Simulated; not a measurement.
Starting structure for Hf on the 1x1 (0001) surface of hexagonal WC (cut with top plane W), one in a 2x2 cell, started at the site 'hollow W-W-W'.

Host crystal: hexagonal WC, a metal or without a clear band gap (PBE).

```xyz
29
Lattice="5.8441 0.0000 0.0000 -2.9221 5.0611 0.0000 0.0000 0.0000 28.0000" Properties=species:S:1:pos:R:3 pbc="T T T"
W      0.0000     0.0000     9.7753
W     -1.4610     2.5306     9.7753
W      2.9221     0.0000     9.7753
W      1.4610     2.5306     9.7753
C      1.4610     0.8435    11.1335
C      0.0000     3.3741    11.1335
C      4.3831     0.8435    11.1335
C      2.9221     3.3741    11.1335
W      0.0000     0.0000    12.5749
W     -1.4610     2.5306    12.5749
W      2.9221     0.0000    12.5749
W      1.4610     2.5306    12.5749
C      1.4610     0.8435    14.0000
C      0.0000     3.3741    14.0000
C      4.3831     0.8435    14.0000
C      2.9221     3.3741    14.0000
W      0.0000     0.0000    15.4251
W     -1.4610     2.5306    15.4251
W      2.9221     0.0000    15.4251
W      1.4610     2.5306    15.4251
C      1.4610     0.8435    16.8665
C      0.0000     3.3741    16.8665
C      4.3831     0.8435    16.8665
C      2.9221     3.3741    16.8665
W      0.0000     0.0000    18.2247
W     -1.4610     2.5306    18.2247
W      2.9221     0.0000    18.2247
W      1.4610     2.5306    18.2247
Hf     0.0000     1.6870    21.2447
```

Computed with PBE (plane waves to 420 eV, PAW).

Model: 29-atom slab, 8.4 Å thick at the start under the adsorbate (thin: gaps and levels are the slab's own), 6x6x1 mesh, Fermi-Dirac 0.1 eV, dipole correction, 12 atoms held, the rest relaxed; symmetry of the start imposed; spin-polarised, no spin-orbit, no U, no dispersion correction. Held atoms (counted from 1): 1, 2, 3, 4, 5, 6, 7, 8, 9, 10, 11, 12.

Task: Which atoms move most when this structure relaxes, how far, and what energy is gained?

Result: the energy falls by 2.41 eV. The run ends with a moment of 0.7 μB a cell. At the end it is bonded to 3 W. In PBE it is, or lies within 0.03 eV of, the lowest of the starts that converged. Moves over a fifth of the largest (Å, atoms counted from 1):

| atom | Δx | Δy | Δz |
|---|---|---|---|
| Hf29 | 0.00 | 0.00 | -0.90 |

Path of the relaxation:

| step | E − E_final (eV) | largest force component (eV/Å) |
|---|---|---|
| 1 | 2.408 | 3.037 |
| 2 | 1.640 | 3.399 |
| 3 | 0.936 | 3.221 |
| 4 | 0.359 | 2.178 |
| 6 | 0.039 | 0.602 |
| 7 | 0.004 | 0.176 |
| 8 | 0.000 | 0.017 |
| 9 | 0.000 | 0.017 |
